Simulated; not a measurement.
Cost and result by functional for the adsorption energy of O on monolayer 1H WS2, one in a 3x3 cell, started at the site 'top S', in the program (plane waves, PAW). Single points on the PBE structure, on one kind of machine; costs are rough ratios of the slab run's core time (references not counted) to the cheapest single point. r2SCAN's cost holds its higher cutoff (500 against 420 eV). Differences are taken against r2SCAN for comparison alone: no measured value is at hand, so the table doesn't rank accuracy. The points keep PBE's geometry, so each functional's own relaxation is left out.

Model: 28-atom slab, 2x2x1 mesh, Fermi-Dirac 0.01 eV, dipole correction, 1 atoms held, the rest relaxed; held to the part of the start's symmetry that mesh and held atoms allow; spin-polarised, no spin-orbit, no U, no dispersion correction. The starting moment vanished. At the end it is bonded to S. In PBE it is, or lies within 0.03 eV of, the lowest of the starts that converged. These notes are the PBE run's. r2SCAN: The program's check for a lower electronic state was not made. Adsorption energies are against ½ O2(g). A negative adsorption energy means that the adsorbate is more stable on the surface than in its reference.

| functional | relative cost | adsorption energy (eV) | less r2SCAN (eV) |
|---|---|---|---|
| RPBE | 1 | -0.14 | 0.21 |
| r2SCAN | 2 | -0.35 | 0.00 |
| PBE (the relaxed run's value) | – | -0.33 | 0.02 |

The values span 0.21 eV, while the single points' costs differ by a factor of roughly 2. Differences are of unrounded values.

The program is a first-principles code.
